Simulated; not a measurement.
Start from ZnSe in the zinc blende structure (space group F-43m, No. 216; a = 5.733 Å).

(Cell as relaxed with PBE.)

Levels (PAW, earlier PAW set): PBE (420 eV, no spin-orbit coupling); r2SCAN (500 eV, scalar-relativistic without spin-orbit coupling).

Each level relaxes its own structure.

```csv
base,PBE,r2SCAN
volume per atom,23.55 Å³,22.74 Å³
lattice parameter a,10.834 bohr,10.707 bohr
band gap,1.15 eV,1.86 eV
```

One thing is altered: a hydrostatic pressure of 1.5 GPa.

```tsv
quantity	PBE	r2SCAN
electron mass	0.094 mₑ (at Γ)	…
valley order (the lowest conduction-band minima on the path, energy above the VBM, named in the base's zone)	Γ 1.25 eV; L along ⟨111⟩ 2.53 eV	…
lattice parameter a	10.743 bohr	…
mean gap deformation potential ΔEg/Δln V	-3.9 eV	…
```

**Question.** Predict the r2SCAN column.

**Answer.** 
- electron mass, r2SCAN: 0.13 mₑ (at Γ)
- valley order (the lowest conduction-band minima on the path, energy above the VBM, named in the base's zone), r2SCAN: Γ 1.96 eV; L along ⟨111⟩ 3.09 eV; X along ⟨100⟩ 3.29 eV
- lattice parameter a, r2SCAN: 10.629 bohr
- mean gap deformation potential ΔEg/Δln V, r2SCAN: -4.3 eV

Both put the Γ valley lowest and L next; PBE's lattice parameter a lies 0.114 bohr above r2SCAN's (1.1 %); PBE's mean gap deformation potential ΔEg/Δln V lies 0.4 eV above r2SCAN's. Neither level is exact; r2SCAN is the comparison here, not a measurement.

Load acts through the strain it causes; cell and atoms are relaxed under it. Effective masses come from finite differences of ±0.01 Å⁻¹. No phonon test of stability was made.
